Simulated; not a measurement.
CsH (Pm-3m, No. 221, 2 atoms in the cell; start mp-632319; a measured phase of this formula has another space group) was calculated with PBEsol+SOC (plane waves, PAW).

Numerical settings: plane-wave cutoff 520 eV, 10×10×10 k mesh, Fermi–Dirac smearing 0.01 eV, PAW data made under PBE.

Cell (relaxed with PBEsol):

CsH is taken in the cubic space group Pm-3m (No. 221), the CsCl type structure, Pearson symbol cP2. Lattice parameters: a = 3.724 Å, b = 3.724 Å, c = 3.724 Å, α = 90.00°, β = 90.00°, γ = 90.00°. Cs on 1a sees 8 H at 3.225 Å (cubic). H on 1b is coordinated by 8 Cs at 3.225 Å (cubic). (Neighbours: up to the widest gap in distance over summed covalent radii, below 1.35, at either atom; cation-cation and far metal-metal contacts left out.)

Question: What does this level give for the band gap and direct gap at Γ?

Answer: 
band gap: 2.53 eV (direct)
direct gap at Γ: 5.33 eV

Static lattice: no zero-point or thermal effects.

The result took around 27 core-seconds (rough).

A start named mp-… is a Materials Project structure, which need not be a measured phase.
